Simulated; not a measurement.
The reference is HfN in the rock salt structure (space group Fm-3m, No. 225; a = 4.548 Å; relaxed with 0.1 eV smearing). Axes: x, y, z lie along the cube axes.

The values are results of PBE, PAW, 420 eV (scalar-relativistic without spin-orbit coupling), not measurements.

For the base:

The volume per atom comes out as 11.76 Å³.

Modification: tensile biaxial strain of 1.01 % in the plane normal to [110], as in epitaxy on a mismatched substrate; the out-of-plane cell vector and the atoms relax.

Task: What happens to the volume per atom and energy relative to the base?

Result: The volume per atom grows by 0.15 Å³ (11.76 Å³ → 11.91 Å³); the energy grows by 3.7 meV/atom.

A biaxial case was relaxed in a doubled cell and then solved in the primitive one. Whether these cells are dynamically stable was not tested. All final runs are without spin polarisation. An odd electron count without spin: HfN.
